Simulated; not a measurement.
Phonon-limited electron mobility of C (Fd-3m) in cm²/(V·s), the program with PBEsol, finite-displacement electron-phonon coupling, linearised Boltzmann equation. Condition of this run: measured lattice constant, not relaxed. Geometry: cell at a tabulated measured lattice constant.

```json
[
 {"Condition": "200 K", "μ": "3400"},
 {"Condition": "250 K", "μ": "2300"},
 {"Condition": "300 K", "μ": "1630"},
 {"Condition": "350 K", "μ": "___"},
 {"Condition": "400 K", "μ": "___"},
 {"Condition": "500 K", "μ": "491"},
 {"Condition": "600 K", "μ": "306"}
]
```

Question: Fill in the missing entries.

Answer: 
- 350 K, μ: 1170
- 400 K, μ: 856

Question: What exponent p of μ ∝ T^−p fits 200 to 400 K (along x)?

Answer: p ≈ 2.0; acoustic deformation-potential scattering alone gives 1.5.

Scattering by harmonic phonons alone: no impurities, screening or carrier-carrier scattering, bands fixed at 0 K. From a coarser fine mesh the values given move by up to 5 %. The mesh was bound by memory.
